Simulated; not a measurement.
Starting structure for a constructed model of the (111) surface of fcc Al, a layer of Zr in place of the second plane (bottom of the slab: a bare face, its two planes held).

```xyz
6
Lattice="2.8581 0.0000 0.0000 -1.4290 2.4752 0.0000 0.0000 0.0000 28.5000" Properties=species:S:1:pos:R:3 pbc="T T T"
Al     0.0000     1.6501     8.0919
Al     1.4290     0.8251    10.4256
Al     0.0000     0.0000    12.7592
Al     0.0000     1.6501    15.0928
Zr     1.4290     0.8251    17.7504
Al     0.0000     0.0000    20.4081
```

Computed with PBE (plane waves to 420 eV, PAW).

Slab: 6 atoms, 12.3 Å thick at the start with caps and adatoms (thin: gaps and levels are the slab's own); k 15x15x1, smearing 0.1 eV, dipole-corrected; 2 atoms held, the rest relaxed; held to the start's symmetry, so lower structures may exist; no spin, no spin-orbit, no U. Held atoms (counted from 1): 1, 2.

Problem. Which atoms move most when this structure relaxes, how far, and what energy is gained?

Solution. the energy falls by 0.038 eV. In PBE it lies 0.13 eV a 1x1 cell over the lowest computed structure of the same composition (a layer of Zr in place of the third plane). Moves over a fifth of the largest (Å, atoms counted from 1):

```csv
atom,Δx,Δy,Δz
Al6,0.00,0.00,-0.17
Zr5,0.00,0.00,-0.10
Al4,0.00,0.00,0.04
```

Path of the relaxation:

| step | E − E_final (eV) | largest force component (eV/Å) |
|---|---|---|
| 1 | 0.038 | 0.449 |
| 3 | 0.003 | 0.093 |
| 4 | 0.000 | 0.054 |
| 5 | 0.000 | 0.008 |
